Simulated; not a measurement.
Band offset of BaTiO3/CaTiO3 (001) on BaTiO3 by the potential line-up, from a (001) superlattice of 4 unit cells of BaTiO3 and 4 of CaTiO3 (both in the cubic perovskite type), in-plane lattice that of BaTiO3; the first cation plane of CaTiO3 is replaced by that of BaTiO3, which leaves 5 BaO and 3 CaO planes; both interfaces are alike, as they would be without this swap; the cell holds Ba5O24Ti8Ca3 (BaTiO3 and CaTiO3 held in this type, which need not be the stable form; untilted and non-polar, as the cell's symmetry holds it, where a distortion can lie lower). Offsets are the edge of CaTiO3 less that of BaTiO3.

Levels used, each named beside its values: PBE (plane waves to 420 eV, PAW); HSE06 (plane waves to 420 eV, PAW). Geometries and values that name no level are of the first. Scalar-relativistic, without spin–orbit coupling; the runs are not spin-polarised; PBE gaps are too small against experiment. Its k-point mesh 6×6×1, Fermi–Dirac width 0.01 eV. HSE06 ran on meshes of its own (5×5×5); its edges and gaps are taken over the mesh and over extra points off it, mostly where PBE has its edges.

| quantity (eV) | BaTiO3 | CaTiO3 |
|---|---|---|
| valence edge over the bulk's mean potential (HSE06) | 3.544 | 3.236 |
| conduction edge over the same (HSE06) | 6.709 | 6.436 |

In the superlattice the mean electrostatic potential energy in CaTiO3 lies +0.521 eV against that in BaTiO3 (PBE).

### Question
Work out the offsets and the type of alignment.

### Answer
Valence: 3.236 − (3.544) + (+0.521) = +0.21 eV. Conduction: 6.436 − (6.709) + (+0.521) = +0.25 eV. The junction is type II (staggered).
